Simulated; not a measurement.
A periodic model of liquid or glassy (it is in mid-quench) Ta20Si7N23Cu: The frame is taken from the quench, at a set temperature of 2030 K (mean kinetic temperature of the ramp that ends there 2314 K), run with the CHGNet potential and a short-range wall. N atoms were pushed apart under 1.9 Å during the dynamics, to hinder bonds among them. The volume is set by the preparation, not predicted. It is a model cell: composition and starting density were chosen by hand, and all elements were melted together. Levels lie close to the Fermi energy in this frame, and no moments were tried. The stretch lasted under a few ps.

```
CuTa20N23Si7
1.0
    8.61366     0.00000     0.00000
    0.00000     8.61366     0.00000
    0.00000     0.00000     8.61366
Ta Si N Cu
20 7 23 1
Cartesian
  4.50547   2.80993   3.55102
  1.84929   3.28026   4.25578
  1.71140   2.23019   1.38911
  7.03588   2.01466   2.29817
  0.24663   8.32705   3.01923
  1.77154   5.87633   3.83816
  5.97027   0.35261   5.41661
  3.89249   6.87411   1.04565
  8.39817   6.88495   5.79153
  6.35956   2.81260   6.04170
  4.24895   3.24104   8.24483
  7.52925   4.23855   3.82171
  3.27510   8.19793   4.10782
  3.74809   5.18018   6.16321
  1.41719   3.67121   7.15191
  6.54994   7.16747   2.85636
  0.07349   1.19010   5.35826
  4.48826   0.74051   1.33433
  7.30982   0.53795   8.32009
  2.31578   7.90430   6.89850
  8.17694   2.88103   0.10326
  2.01602   8.48842   1.17652
  3.39678   1.39693   7.08983
  8.50645   6.60415   8.57124
  1.59289   5.26966   1.29901
  4.59858   5.72264   3.63727
  6.66948   4.25647   1.45707
  5.82048   7.94116   0.77258
  1.33048   8.12117   5.10880
  2.93768   1.66825   3.37469
  5.80424   5.08520   4.58354
  2.23563   1.62640   8.10764
  8.50946   8.05186   1.03640
  6.36775   2.04395   4.24351
  1.81939   5.23108   5.73000
  3.46461   4.43327   3.36617
  5.58184   1.65541   7.61582
  0.30298   1.87246   3.59301
  8.39884   6.37833   3.80492
  3.97290   0.09969   5.88016
  5.64165   4.40580   7.13912
  2.60357   3.73697   0.61316
  3.43129   6.35135   7.55941
  5.07748   7.41843   4.08650
  5.14228   5.61847   2.02382
  3.38326   2.94387   6.21185
  8.48956   3.45408   5.50781
  5.19968   2.89235   1.54402
  0.99747   4.20428   2.72963
  6.79601   7.66880   6.41632
  6.38270   6.03081   7.54309
```

Level of theory: PBE, scalar-relativistic without spin-orbit coupling (plane waves to 420 eV, PAW). Sampling: one k-point at (1/4, 1/4, 1/4); Fermi-Dirac width 0.1 eV; no spin polarisation. One k-point is coarse where levels lie close to the Fermi energy, as here: forces can move by some tenths of an eV/Å on a denser mesh.

Problem. What static pressure (without the ions' kinetic part) does the frame have on this sampling and cutoff?

Solution. 10.90 GPa

Problem. What forces act on the atoms?

Solution. 
```json
[
 {"atom": "Ta1", "Fx": "2.80", "Fy": "-0.78", "Fz": "-0.96"},
 {"atom": "Ta2", "Fx": "-1.53", "Fy": "-1.71", "Fz": "2.38"},
 {"atom": "Ta3", "Fx": "-2.51", "Fy": "1.45", "Fz": "2.66"},
 {"atom": "Ta4", "Fx": "0.61", "Fy": "-2.88", "Fz": "1.23"},
 {"atom": "Ta5", "Fx": "1.98", "Fy": "1.07", "Fz": "0.89"},
 {"atom": "Ta6", "Fx": "1.85", "Fy": "1.48", "Fz": "-2.07"},
 {"atom": "Ta7", "Fx": "-3.25", "Fy": "-2.15", "Fz": "-1.51"},
 {"atom": "Ta8", "Fx": "-0.37", "Fy": "-2.60", "Fz": "-2.09"},
 {"atom": "Ta9", "Fx": "1.07", "Fy": "-0.71", "Fz": "1.66"},
 {"atom": "Ta10", "Fx": "1.72", "Fy": "4.25", "Fz": "3.84"},
 {"atom": "Ta11", "Fx": "3.03", "Fy": "2.90", "Fz": "0.63"},
 {"atom": "Ta12", "Fx": "1.61", "Fy": "2.07", "Fz": "1.94"},
 {"atom": "Ta13", "Fx": "-0.01", "Fy": "2.07", "Fz": "-2.81"},
 {"atom": "Ta14", "Fx": "3.09", "Fy": "-1.60", "Fz": "-1.20"},
 {"atom": "Ta15", "Fx": "-0.28", "Fy": "-1.19", "Fz": "-0.24"},
 {"atom": "Ta16", "Fx": "0.27", "Fy": "-0.48", "Fz": "-2.52"},
 {"atom": "Ta17", "Fx": "0.76", "Fy": "1.30", "Fz": "3.04"},
 {"atom": "Ta18", "Fx": "2.03", "Fy": "3.49", "Fz": "-0.02"},
 {"atom": "Ta19", "Fx": "-1.79", "Fy": "-0.87", "Fz": "-1.29"},
 {"atom": "Ta20", "Fx": "-1.16", "Fy": "-2.45", "Fz": "2.77"},
 {"atom": "Si21", "Fx": "-0.81", "Fy": "0.31", "Fz": "-0.07"},
 {"atom": "Si22", "Fx": "0.14", "Fy": "-2.60", "Fz": "-0.73"},
 {"atom": "Si23", "Fx": "5.50", "Fy": "-1.23", "Fz": "-5.68"},
 {"atom": "Si24", "Fx": "1.36", "Fy": "-1.25", "Fz": "0.11"},
 {"atom": "Si25", "Fx": "0.16", "Fy": "-1.45", "Fz": "-1.23"},
 {"atom": "Si26", "Fx": "-2.33", "Fy": "0.65", "Fz": "-0.51"},
 {"atom": "Si27", "Fx": "-1.57", "Fy": "2.57", "Fz": "-1.27"},
 {"atom": "N28", "Fx": "-0.72", "Fy": "-0.57", "Fz": "-0.01"},
 {"atom": "N29", "Fx": "-0.13", "Fy": "-0.32", "Fz": "-1.29"},
 {"atom": "N30", "Fx": "-0.24", "Fy": "-0.61", "Fz": "-0.55"},
 {"atom": "N31", "Fx": "2.06", "Fy": "-3.04", "Fz": "0.91"},
 {"atom": "N32", "Fx": "-4.53", "Fy": "0.60", "Fz": "2.35"},
 {"atom": "N33", "Fx": "-0.35", "Fy": "-1.14", "Fz": "-0.34"},
 {"atom": "N34", "Fx": "-0.08", "Fy": "2.01", "Fz": "-1.51"},
 {"atom": "N35", "Fx": "-1.67", "Fy": "-1.28", "Fz": "0.77"},
 {"atom": "N36", "Fx": "-2.47", "Fy": "-0.12", "Fz": "2.41"},
 {"atom": "N37", "Fx": "-0.45", "Fy": "-1.12", "Fz": "-0.78"},
 {"atom": "N38", "Fx": "0.28", "Fy": "-0.88", "Fz": "-3.72"},
 {"atom": "N39", "Fx": "-1.78", "Fy": "-0.55", "Fz": "-1.08"},
 {"atom": "N40", "Fx": "-0.81", "Fy": "1.76", "Fz": "2.22"},
 {"atom": "N41", "Fx": "-2.06", "Fy": "-1.11", "Fz": "1.09"},
 {"atom": "N42", "Fx": "-0.59", "Fy": "3.80", "Fz": "-0.68"},
 {"atom": "N43", "Fx": "0.27", "Fy": "2.34", "Fz": "2.73"},
 {"atom": "N44", "Fx": "1.35", "Fy": "0.75", "Fz": "-0.16"},
 {"atom": "N45", "Fx": "1.37", "Fy": "0.96", "Fz": "-1.43"},
 {"atom": "N46", "Fx": "-0.23", "Fy": "0.35", "Fz": "-0.85"},
 {"atom": "N47", "Fx": "-0.35", "Fy": "-0.57", "Fz": "1.17"},
 {"atom": "N48", "Fx": "-0.11", "Fy": "-0.42", "Fz": "0.19"},
 {"atom": "N49", "Fx": "-1.40", "Fy": "0.54", "Fz": "-1.94"},
 {"atom": "N50", "Fx": "-0.29", "Fy": "-1.69", "Fz": "3.04"},
 {"atom": "Cu51", "Fx": "0.57", "Fy": "0.66", "Fz": "0.49"}
]
```
(forces in eV/Å)
